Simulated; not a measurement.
A bare Mo wire along [111], 37 atoms a period, off equilibrium:

```yaml
crystal:
  lattice:
    - [26.50000, 0.00000, 0.00000]
    - [0.00000, 24.50000, 0.00000]
    - [0.00000, 0.00000, 2.73664]
  atoms:
    - { symbol: Mo, position: [0.20791, 0.50000, 0.00000] }
    - { symbol: Mo, position: [0.25659, 0.40880, 0.33333] }
    - { symbol: Mo, position: [0.25659, 0.59120, 0.33333] }
    - { symbol: Mo, position: [0.30527, 0.31760, 0.66667] }
    - { symbol: Mo, position: [0.30527, 0.50000, 0.66667] }
    - { symbol: Mo, position: [0.30527, 0.68240, 0.66667] }
    - { symbol: Mo, position: [0.35396, 0.22639, 0.00000] }
    - { symbol: Mo, position: [0.35396, 0.40880, 0.00000] }
    - { symbol: Mo, position: [0.35396, 0.59120, 0.00000] }
    - { symbol: Mo, position: [0.35396, 0.77361, 0.00000] }
    - { symbol: Mo, position: [0.40264, 0.31760, 0.33333] }
    - { symbol: Mo, position: [0.40264, 0.50000, 0.33333] }
    - { symbol: Mo, position: [0.40264, 0.68240, 0.33333] }
    - { symbol: Mo, position: [0.45132, 0.22639, 0.66667] }
    - { symbol: Mo, position: [0.45132, 0.40880, 0.66667] }
    - { symbol: Mo, position: [0.45132, 0.59120, 0.66667] }
    - { symbol: Mo, position: [0.45132, 0.77361, 0.66667] }
    - { symbol: Mo, position: [0.50000, 0.31760, 0.00000] }
    - { symbol: Mo, position: [0.50000, 0.50000, 0.00000] }
    - { symbol: Mo, position: [0.50000, 0.68240, 0.00000] }
    - { symbol: Mo, position: [0.54868, 0.22639, 0.33333] }
    - { symbol: Mo, position: [0.54868, 0.40880, 0.33333] }
    - { symbol: Mo, position: [0.54868, 0.59120, 0.33333] }
    - { symbol: Mo, position: [0.54868, 0.77361, 0.33333] }
    - { symbol: Mo, position: [0.59736, 0.31760, 0.66667] }
    - { symbol: Mo, position: [0.59736, 0.50000, 0.66667] }
    - { symbol: Mo, position: [0.59736, 0.68240, 0.66667] }
    - { symbol: Mo, position: [0.64604, 0.22639, 0.00000] }
    - { symbol: Mo, position: [0.64604, 0.40880, 0.00000] }
    - { symbol: Mo, position: [0.64604, 0.59120, 0.00000] }
    - { symbol: Mo, position: [0.64604, 0.77361, 0.00000] }
    - { symbol: Mo, position: [0.69473, 0.31760, 0.33333] }
    - { symbol: Mo, position: [0.69473, 0.50000, 0.33333] }
    - { symbol: Mo, position: [0.69473, 0.68240, 0.33333] }
    - { symbol: Mo, position: [0.74341, 0.40880, 0.66667] }
    - { symbol: Mo, position: [0.74341, 0.59120, 0.66667] }
    - { symbol: Mo, position: [0.79209, 0.50000, 0.00000] }
```

Method: PBE (plane waves to 420 eV, PAW). Mesh 1×1×22. No spin polarisation, so a magnetic state wasn't tested. Periodic along z alone, with about 11 Å of vacuum beside it. An idealised model, cut from the bulk lattice. Values not marked SOC lack spin–orbit coupling. Fermi–Dirac width 0.05 eV.

Task: What forces act on the atoms (eV/Å, in the order given)?

Result: 
| atom | Fx | Fy | Fz |
|---|---|---|---|
| Mo1 | 1.629 | 0.000 | 0.168 |
| Mo2 | 0.466 | 0.536 | -0.175 |
| Mo3 | 0.466 | -0.536 | -0.175 |
| Mo4 | 0.697 | 0.135 | 0.175 |
| Mo5 | -1.077 | 0.000 | 0.030 |
| Mo6 | 0.697 | -0.135 | 0.175 |
| Mo7 | 0.814 | 1.411 | -0.168 |
| Mo8 | -0.717 | -0.414 | 0.000 |
| Mo9 | -0.717 | 0.414 | 0.000 |
| Mo10 | 0.814 | -1.411 | -0.168 |
| Mo11 | -0.538 | -0.933 | -0.030 |
| Mo12 | 0.120 | 0.000 | 0.105 |
| Mo13 | -0.538 | 0.933 | -0.030 |
| Mo14 | -0.232 | 0.672 | 0.175 |
| Mo15 | 0.060 | 0.104 | -0.105 |
| Mo16 | 0.060 | -0.104 | -0.105 |
| Mo17 | -0.232 | -0.672 | 0.175 |
| Mo18 | 0.000 | -0.829 | 0.000 |
| Mo19 | 0.000 | 0.000 | 0.000 |
| Mo20 | 0.000 | 0.829 | 0.000 |
| Mo21 | 0.232 | 0.672 | -0.175 |
| Mo22 | -0.060 | 0.104 | 0.105 |
| Mo23 | -0.060 | -0.104 | 0.105 |
| Mo24 | 0.232 | -0.672 | -0.175 |
| Mo25 | 0.538 | -0.933 | 0.030 |
| Mo26 | -0.120 | 0.000 | -0.105 |
| Mo27 | 0.538 | 0.933 | 0.030 |
| Mo28 | -0.814 | 1.411 | 0.168 |
| Mo29 | 0.717 | -0.414 | 0.000 |
| Mo30 | 0.717 | 0.414 | 0.000 |
| Mo31 | -0.814 | -1.411 | 0.168 |
| Mo32 | -0.697 | 0.135 | -0.175 |
| Mo33 | 1.077 | 0.000 | -0.030 |
| Mo34 | -0.697 | -0.135 | -0.175 |
| Mo35 | -0.466 | 0.536 | 0.175 |
| Mo36 | -0.466 | -0.536 | 0.175 |
| Mo37 | -1.629 | 0.000 | -0.168 |
